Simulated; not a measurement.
A self-consistent single point of NaI (P1, 2 atoms in the cell) with the unnamed code.

Method of the run: PBE (plane waves, PAW; the unnamed code).

```yaml
crystal:
  lattice:
    - [0.00000, 3.21866, 3.21866]
    - [3.21866, 0.00000, 3.21866]
    - [3.21866, 3.21866, 0.00000]
  atoms:
    - { symbol: Na, position: [0.00380, 0.99879, 0.99524] }
    - { symbol: I, position: [0.49620, 0.50121, 0.50476] }
```

Reference input (self-consistent single point, DFT, PBE, plane waves, default PAW files): basis.ecutwfc = 420 eV; kpoints.mp_grid.grid = 5 5 5; hamiltonian.xc = pbe; hamiltonian.pseudopotentials = {kind: paw} (the program's default PAW files); scf.occupations.method = fermi_dirac; scf.occupations.width = 0.02 eV. This run's input differs from it in these lines:

Unnamed-code input:
```diff
@@ -11,3 +11,3 @@
 kpoints:
-  mp_grid: { grid: [5, 5, 5] }
+  mp_grid: { grid: [4, 4, 4] }
 hamiltonian:
```

Log, with long lists cut:

```
SCF iter   1: F=—  HF=-9001.872019 eV  |F-HF|=—  |Δ(HF+E_count)|=         —  Δρ=6.49e-4  dr2=6.52e-4  ethr=1.77e-3  ⟨swp⟩=6.2  Hψ=3337  notcnv=0
all-band conjugate gradients solve this SCF's bands
preconditioner: auto → none
SCF iter   2: F=—  HF=-9001.872238 eV  |F-HF|=—  |Δ(HF+E_count)|=   2.19e-4  Δρ=7.85e-4  dr2=9.67e-4  ethr=2.51e-6  ⟨swp⟩=2.1  Hψ=1557  notcnv=0
   [... lines left out ...]
SCF iter   5: F=—  HF=-9001.871930 eV  |F-HF|=—  |Δ(HF+E_count)|=   1.83e-5  Δρ=5.29e-5  dr2=4.42e-6  ethr=1.42e-7  ⟨swp⟩=2.0  Hψ=756  notcnv=0
SCF iter   6: F=—  HF=-9001.871929 eV  |F-HF|=—  |Δ(HF+E_count)|=   8.25e-7  Δρ=3.26e-5  dr2=1.78e-6  ethr=1.70e-8  ⟨swp⟩=1.0  Hψ=612  notcnv=0
SCF iter   7: F=—  HF=-9001.871929 eV  |F-HF|=—  |Δ(HF+E_count)|=   4.03e-7  Δρ=1.66e-5  dr2=4.42e-7  ethr=6.86e-9  ⟨swp⟩=2.0  Hψ=714  notcnv=0
SCF iter   8: F=-9001.871929 eV  HF=-9001.871929 eV  |F-HF|=6.15e-8  |Δ(HF+E_count)|=   1.13e-7  Δρ=7.30e-6  dr2=8.46e-8  ethr=3.85e-10  ⟨swp⟩=3.6  Hψ=2544  notcnv=0
SCF 1 converged in 8 iterations: F = -9001.871929 eV  dr2 = 8.46e-8
Free energy (F): -9001.871929 eV
Internal energy: -9001.871929 eV  (E = F + TS)
E sigma→0 (E₀):  -9001.871929 eV
Fermi energy:    5.045513 eV
--- Forces (eV/Å), atoms counted from 1 ---
  atom   1  Na     0.03744481     0.00600674    -0.01611286
  atom   2  I     -0.03745017    -0.00600382     0.01611323
--- Stress (GPa, compression-positive) ---
        0.794514      -0.000985       0.002643
       -0.000985       0.765324       0.000422
        0.002643       0.000422       0.770157
  P = ⅓ Tr σ = 0.7767 GPa (7.767 kbar)
  The stress holds the Pulay correction. Without it, at fixed plane waves, as pw.x and ABINIT print it: P = 0.7663 GPa
```

The run converged in 8 iterations. Against the reference run the free energy goes up by 2.6 meV/atom, the pressure moves little (0.73 to 0.78 GPa), the largest force stays at 0.041 eV/Å and the gap on the mesh moves little (3.689 to 3.687 eV).

The starting cell comes from a database of computed structures (which also holds hypothetical and non-ambient phases and stackings), without a prior relaxation at this level. Its atoms were displaced at random from the sites of space group no. 225. Spin-orbit coupling is off. The unnamed code's pressure includes its estimate of the finite-basis (Pulay) stress.
